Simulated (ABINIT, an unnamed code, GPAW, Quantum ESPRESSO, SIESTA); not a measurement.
# a sheet of PbO (4 atoms in the cell) computed with different codes at matched settings

Self-consistent single point.

```
CELL_PARAMETERS angstrom
      3.87966     0.00000     0.00000
      0.00000     3.87966     0.00000
      0.00000     0.00000    16.36593
ATOMIC_POSITIONS crystal
  Pb 0.50000 0.00000 0.57228
  Pb 0.00000 0.50000 0.42772
  O  0.00000 0.00000 0.50000
  O  0.50000 0.50000 0.50000
```

Shared settings, as the unnamed code writes them: kpoints.mp_grid.grid = 7 7 1; scf.occupations.method = gaussian; scf.occupations.width = 0.2 eV. Potentials and cutoffs stand in the table.

| code | model | largest force (eV/Å) | gap on the mesh (eV) | cutoff |
|---|---|---|---|---|
| GPAW | PBE, GPAW PAW datasets PBE (gpaw-data 1.0.1) | 1.285 | 2.865 | 900 eV |
| ABINIT | PBE, PAW (JTH v2.0 PBE PAW) | 1.414 | 2.835 | 48 Ry |
| Quantum ESPRESSO | PBE, GBRV 1.5 ultrasoft (PBE) pseudopotentials | 1.323 | 2.860 | 40 Ry |
| unnamed code | PBE, PAW files | 1.371 | 2.863 | 420 eV |
| SIESTA | GGA PBE, numerical atomic orbitals DZP, PseudoDojo PBE standard norm-conserving potentials (rewritten from UPF to PSML) | 1.682 | 2.946 | grid 400 Ry |

Gaps are read on the mesh.

On the unnamed code's run: spin-orbit coupling is off.

The spread over the programs that give each value: largest force within 0.397 eV/Å; gap on the mesh within 0.111 eV.

SIESTA uses small atom-centred bases, whose incompleteness enters pressures, forces and empty levels differently from a plane-wave cutoff. In the force vectors, SIESTA (by 0.335) lies more than 0.08 eV/Å from the median of the plane-wave programs.

On the base mesh (5 5 1) four of these programs gave: unnamed-code gap on the mesh 2.863 eV; Quantum ESPRESSO gap on the mesh 2.860 eV; ABINIT gap on the mesh 2.835 eV; SIESTA gap on the mesh 2.946 eV.

The starting cell was generated: these elements placed on a structure prototype, without a prior relaxation; it need not be a known phase or ordering of this composition. Its lattice was rescaled in the plane by a random factor within 2.5 % of one.

Left out of this page: CP2K (on another mesh).

Keys are those of the unnamed code.
